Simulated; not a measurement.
Consider BP in the zinc blende structure (space group F-43m, No. 216; a = 4.5366 Å).

The other end (x = 1) is AlP in the zinc blende structure (space group F-43m, No. 216): 20.56 Å³/atom, gap 1.93 eV.

The values are results of DFT with r2SCAN, PAW potentials and a 500 eV plane-wave cutoff, spin-orbit coupling left out, not measurements.

Base values:

- Shortest interatomic distance: 3.712 bohr

It is then changed as follows: Al replaces 25.0 % of the B, ordered in a cell of 8 atoms (starting symmetry I-42m) and fully relaxed.

Tabulated Pauling electronegativity and covalent radius: B 2.04, 0.84 Å; Al 1.61, 1.21 Å.

Starting cell:

```xyz
8
Lattice="0.0000 -4.8078 0.0000 0.0000 0.0000 -4.8078 4.8078 2.4039 2.4039" Properties=species:S:1:pos:R:3 pbc="T T T"
P      3.6059    -1.2020    -1.2020
P      3.6059     1.2020     1.2020
P      1.2020    -1.2020    -3.6059
P      1.2020    -3.6059    -1.2020
B      0.0000     0.0000     0.0000
Al     0.0000    -2.4039    -2.4039
B      2.4039    -2.4039     0.0000
B      2.4039     0.0000    -2.4039
```

Question: Estimate the effect on the shortest interatomic distance.

Answer: The shortest interatomic distance goes up by 0.038 bohr (3.712 bohr → 3.750 bohr).

Question: Estimate the effect on the mixing energy.

Answer: The mixing energy comes out as +0.209 eV/atom.

These are small ordered cells, not random alloys; other orderings at the same x differ. Stability against distortions was not tested.
